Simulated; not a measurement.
## Worked sum: energy of one form of HfO2 over another

Subject: the energy of one form of HfO2 over another. The value is E(A) − E(B), in meV per atom.

A: HfO2 (P4₂/nmc), 6 atoms in the cell.
```
HfO2
1.0
    3.60478     0.00000     0.00000
    0.00000     3.60478     0.00000
    0.00000     0.00000     5.26483
Hf O
2 4
Direct
  0.50000   0.50000   0.50000
  0.00000   0.00000   0.00000
  0.00000   0.50000   0.69325
  0.00000   0.50000   0.19325
  0.50000   0.00000   0.80675
  0.50000   0.00000   0.30675
```

B: HfO2 (P2₁/c), 12 atoms in the cell.
```yaml
crystal:
  lattice:
    - [5.16189, 0.00000, -0.00526]
    - [0.00000, 5.21221, 0.00000]
    - [-0.89318, 0.00000, 5.27783]
  atoms:
    - { symbol: Hf, position: [0.27574, 0.45712, 0.70839] }
    - { symbol: Hf, position: [0.72426, 0.54288, 0.29161] }
    - { symbol: Hf, position: [0.72426, 0.95712, 0.79161] }
    - { symbol: Hf, position: [0.27574, 0.04288, 0.20839] }
    - { symbol: O, position: [0.44918, 0.74282, 0.97664] }
    - { symbol: O, position: [0.55082, 0.25718, 0.02336] }
    - { symbol: O, position: [0.55082, 0.24282, 0.52336] }
    - { symbol: O, position: [0.44918, 0.75718, 0.47664] }
    - { symbol: O, position: [0.06709, 0.32854, 0.34853] }
    - { symbol: O, position: [0.93291, 0.67146, 0.65147] }
    - { symbol: O, position: [0.93291, 0.82854, 0.15147] }
    - { symbol: O, position: [0.06709, 0.17146, 0.84853] }
```

The program with PAW potentials; structures come from PBE relaxations, nuclei static, no net charge. The program runs with its PAW set soft_1. Other levels take these structures. The lattices are those relaxed with PBE, so at other levels the solids can be strained, which adds to the spread. A dispersion term (D3(BJ), or D4 for r2SCAN) was computed beside these levels and is taken off wherever the name lacks it. Space groups of crystals are read within 0.01 Å. The runs are scalar-relativistic, without spin-orbit coupling. No phonons were computed, so the higher form may be unstable once its symmetry is let go.

Total energies of the cells in eV, at zero smearing width. They compare only within one column; the weights balance every element.

```csv
cell,atoms,weight,PBE,PBEsol
A: HfO2 (P4₂/nmc),6,+2,-33724.73258,-33451.79674
B: HfO2 (P2₁/c),12,−1,-67450.10545,-66904.15605
```

PBE: 2 × (-33724.73258) − (-67450.10545) = 0.640 eV; dividing by 12 atoms gives 53 meV/atom.

PBEsol: 2 × (-33451.79674) − (-66904.15605) = 0.563 eV; dividing by 12 atoms gives 47 meV/atom.

What follows from the PBE value: Against the thermal energy at 300 K, k_BT = 25.9 meV, the difference of 53.4 meV per atom is 2.1 k_BT. To turn the order at 1000 K, where k_BT = 86.2 meV, the higher one would need 0.62 k_B per atom more entropy.
